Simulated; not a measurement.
The reference is FeCo in the CsCl type structure (space group Pm-3m, No. 221; a = 2.839 Å; ferromagnetic).

All numbers come from r2SCAN/PAW, without spin-orbit coupling.

Each order is relaxed in cell and atoms; arrows give the starting signs on the magnetic atoms.

One change was made to it. Results:

| quantity | base | after |
|---|---|---|
| energy relative to the base (σ→0) (to 0.01 eV only: unlike meshes or grids) | 0.00 eV/atom | +1.16 eV/atom |
| shortest interatomic distance | 4.646 bohr | 4.465 bohr |

Which change produced these results?
(A) non-magnetic
(B) ↑↑↑↓ start, q = (0, 0, 1/2), 4 atoms
(C) ↑↓ start, q = (0, 0, 0), 2 atoms

A, non-magnetic. For comparison, the energy relative to the base in the other runs: ↑↓ start, q = (0, 0, 0), 2 atoms gives 0.00 eV/atom; ↑↑↑↓ start, q = (0, 0, 1/2), 4 atoms gives 0.00 eV/atom.

The magnetic state is the one reached from the starting moments; the real material's order can differ, and small cells can't hold many antiferromagnetic ones. Whether these cells are dynamically stable was not tested. Starting moments died away, wholly or in part, for ↑↓ start, q = (0, 0, 0), 2 atoms and ↑↑↑↓ start, q = (0, 0, 1/2), 4 atoms; another magnetic solution may exist. Spin-polarised in the final run: base, ↑↓ start, q = (0, 0, 0), 2 atoms and ↑↑↑↓ start, q = (0, 0, 1/2), 4 atoms; the other runs are not.
